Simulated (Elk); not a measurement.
A self-consistent single point of ZnS (P6_3mc, 4 atoms in the cell) with Elk.

Method: PBE, all-electron FP-LAPW, Elk's shipped species files, APW+lo basis with extra local orbitals (Elk 10.2.4).

The change in words: lattice scaled by 0.98. Reference geometry:
```
ZnS
1.0
    3.76203     0.00000     0.00000
   -1.88102     3.25802     0.00000
    0.00000     0.00000     6.16624
Zn S
2 2
Cartesian
  0.00000   2.17201   0.00086
  1.88102   1.08600   3.08398
  0.00000   2.17201   2.31148
  1.88102   1.08600   5.39460
```

Reference input (self-consistent single point, DFT, PBE, all-electron FP-LAPW, Elk's shipped species files, APW+lo basis with extra local orbitals): xctype = 20; rgkmax = 8; swidth = 0.00183747 Ha; ngridk = 5 5 3; tforce = true; gmaxvr = 18 1/bohr; lmaxapw = 10; lmaxo = 8; nxlo = 2; lorbcnd = true; lradstp = 2; nrmtscf = 2. This run's input differs from it in these lines:

```diff
@@ -46,8 +46,8 @@
 scale
-  7.109211881
+  6.967027671
 
 avec
-    1.0000000000    0.0000000717    0.0000000000
-   -0.5000000621    0.8660253679    0.0000000000
-    0.0000000000    0.0000000000    1.6390720496
+    1.0000000000    0.0000001186    0.0000000000
+   -0.5000001027    0.8660253445    0.0000000000
+    0.0000000000    0.0000000000    1.6390720051
```

The program printed (abridged):

```
│ Self-consistent loop started │
│ Loop number : 1 │
 total energy                :     -4393.05890016
│ Loop number : 2 │
 total energy                :     -4393.30193430
RMS change in Kohn-Sham potential (target) :   0.2834554559     (  0.1000000000E-05)
Absolute change in total energy (target)   :   0.2430341384     (  0.1000000000E-03)
│ Loop number : 3 │
 total energy                :     -4392.91794770
RMS change in Kohn-Sham potential (target) :   0.2780724614     (  0.1000000000E-05)
Absolute change in total energy (target)   :   0.3232280667     (  0.1000000000E-03)
│ Loop number : 4 │
   [... lines left out ...]
Absolute change in total energy (target)   :   0.2743205978E-03 (  0.1000000000E-03)
│ Loop number : 14 │
 total energy                :     -4390.79091710
RMS change in Kohn-Sham potential (target) :   0.1239830526E-06 (  0.1000000000E-05)
Absolute change in total energy (target)   :   0.1785404984E-03 (  0.1000000000E-03)
│ Loop number : 15 │
 total energy                :     -4390.79091387
RMS change in Kohn-Sham potential (target) :   0.4928000481E-07 (  0.1000000000E-05)
Absolute change in total energy (target)   :   0.4786737190E-04 (  0.1000000000E-03)
Convergence targets achieved

│ Loop number : 16 │

Energies :
 Fermi                       :     0.230917140814
 total energy                :     -4390.79090952

Density of states at Fermi energy :   0.5423515178E-07
 (states/Hartree/unit cell)

Estimated indirect band gap :   0.9760693885E-01
 from k-point      1 to k-point      1
Estimated direct band gap   :   0.9760693885E-01
 at k-point      1

Charges :
 core                        :    44.00000000
 valence                     :    48.00000000
 interstitial                :    7.253867280
 muffin-tins (core leakage)
  species :    1 (Zn)
   atom    1                 :    28.51103562     (  0.3897086796E-03)
   atom    2                 :    28.51103562     (  0.3897086796E-03)
  species :    2 (S)
   atom    1                 :    13.86203074     (  0.3554452949E-03)
   [... lines left out ...]
   total force               :    -0.00000000   -0.00000000   -0.00074297
   total magnitude           :     0.00074297
  atom :    2
   Hellmann-Feynman          :     0.00000000    0.00000000   -0.00604468
   IBS                       :    -0.00000000   -0.00000000    0.00530171
   total force               :     0.00000000   -0.00000000   -0.00074297
   total magnitude           :     0.00074297
```

The run converged in 16 iterations. The count includes the last loop, which Elk runs after its targets are met. Against the reference run the free energy rises by 58.8 meV/atom, the largest force goes from 0.021 to 0.038 eV/Å and the gap on the mesh goes from 2.373 to 2.656 eV.

The starting cell comes from a database of computed structures (which also holds hypothetical and non-ambient phases and stackings), without a prior relaxation at this level. Its lattice was rescaled by a random factor within 2.5 % of one. For this run, on top of that: lattice scaled by 0.98. Values depend on the basis (sphere radii, cutoffs, local orbitals), which need not be converged.

Cost on one core of a shared machine: roughly 4 min.
